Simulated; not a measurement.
The reference is BaTiO$_{3}$ (space group P4mm, No. 99; a = 3.9722 Å, c = 4.1130 Å). Axes: x, y, z lie along a, b, c of the conventional cell.

Computed with DFT with r2SCAN, PAW potentials and a 500 eV plane-wave cutoff, without spin-orbit coupling.

Now apply this change: a pure shear with ε_yz = ε_zy = 0.0157, atoms relaxed at fixed cell.

### Question
Predict the stress tensor and what it implies for the stiffness.

### Answer
Stress of the strained cell less that of the base (GPa, compression positive):
```
   0.17    0.00    0.00
   0.00    1.98   -3.07
   0.00   -3.07    0.24
```

Then −Δσ/γ with γ = 2ε = 0.0314 gives secant stiffness values (nonlinear terms included at this strain): C44 ≈ 98 GPa.

Stability against distortions was not tested. All final runs are without spin polarisation.
